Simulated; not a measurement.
# Step by step: energy of one spin order of Cr (bcc, Im-3m) over another

Consider the energy of one spin order of Cr (bcc, Im-3m) over another. The value is E(A) − E(B), in meV per atom.

A: Cr (bcc, Im-3m), 1 atom in the cell; spin state with PBE: run without spin. Conventional cell: a = b = c = 2.8484 Å, α = β = γ = 90.00°.

B: Cr (bcc, Im-3m), 2 atoms in the cell; spin state with PBE: moments up on 1 and down on 1 atoms, net moment 0.0 μB a cell.
```
CELL_PARAMETERS angstrom
      2.86405     0.00000     0.00000
      0.00000     2.86405     0.00000
      0.00000     0.00000     2.86405
ATOMIC_POSITIONS crystal
  Cr 0.00000 0.00000 0.00000
  Cr 0.50000 0.50000 0.50000
```
Directions of the spins, in the order of the atoms (0 for none): + -.

Setting: static, neutral cells (PAW) whose structures rest at the PBE level. The program runs with its PAW set soft_1. Other levels take these structures. The lattices are those relaxed with PBE, so at other levels the solids can be strained, which adds to the spread. A dispersion term (D3(BJ), or D4 for r2SCAN) was computed beside these levels and is taken off wherever the name lacks it. No search over spin orders was made beyond those shown.

Total energies of the cells in eV, at zero smearing width. They compare only within one column; the weights balance every element.

```tsv
cell	atoms	weight	r2SCAN	PBEsol
A: Cr (bcc)	1	+2	-3382.43405	-3349.18590
B: Cr (bcc)	2	−1	-6765.30341	-6698.35872
```

r2SCAN: 2 × (-3382.43405) − (-6765.30341) = 0.435 eV; dividing by 2 atoms gives 218 meV/atom.

PBEsol: 2 × (-3349.18590) − (-6698.35872) = -0.013 eV; dividing by 2 atoms gives -7 meV/atom.
